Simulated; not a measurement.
NiAs-type CoSb was calculated with r²SCAN+rVV10 (PAW).

Numerical settings: plane-wave cutoff 560 eV, 18×18×12 k mesh (along the axes of the cell as run), Fermi–Dirac smearing 0.05 eV, no spin polarisation, scalar-relativistic PAW data made under PBE.

The volume scan:

| V (Å³/atom) | E − E_lowest (meV/atom) | P (GPa) |
|---|---|---|
| 15.697 | 13.24 | 6.75 |
| 16.024 | 3.18 | 3.18 |
| 16.351 | 0.00 | 0.00 |
| 16.678 | 2.96 | -2.84 |
| 17.005 | 11.38 | -5.36 |

**Question.** What bulk modulus B0 and pressure derivative B′ does a third-order Birch–Murnaghan fit give?

**Answer.** V0 = 16.351 Å³/atom, B0 = 150 GPa, B′ = 4.8 (fit to the energies at full precision).

Shape and atoms are relaxed at each volume.

Note: the bulk modulus comes from volumes at which shape and atoms were relaxed.

Spin–orbit coupling is not included.

Computed values are for the static lattice.
